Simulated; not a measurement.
## Computed paths: interstitial O in spinel ZnGa2O4, charge state -2

Consider interstitial O in spinel ZnGa2O4, charge state -2. These are PBE, PAW (plane waves to 420 eV) values and carry that method's errors.

Settings: 56 host sites, the relaxed PBE lattice, the Γ point alone, smearing 0.01 eV, spin-restricted, no image-charge correction. Static, classical nuclei. The charge state is imposed; whether it is stable for some Fermi level was not computed. Sites that were not tried may lie lower.

Barriers: single points on a 2×2×2 k-point mesh shifted by half a step at the bands' geometries.

```json
[
 {"Route": "several atoms move together, O the farthest", "Start site over the lowest site run (eV)": "0.00", "Hop (Å)": "0.90", "Forward barrier (eV)": "0.21", "Backward barrier (eV)": "0.21", "Neighbours at the start": "Ga at 1.87, Ga at 1.99; O at 2.31, O at 2.33; Zn at 2.01, Zn at 2.10 Å", "Neighbours at the saddle": "Ga at 1.82; 2 Zn at 2.03 Å", "Saddle order": "not checked, on a symmetry element", "Forward, on the band's own sampling (eV)": "0.20"}
]
```

Paths come from nudged elastic bands with a climbing image.  A band can be held on a symmetry element, so unchecked saddle points there may be too high. Three further bands (several atoms move together, O the farthest, by 1.60, 1.70 and 1.77 Å) each gave 0.24 eV forward on their own sampling, with saddle points 0.44 eV above the lowest site run, but the program raised a doubt about their end points, so they are not taken as results.
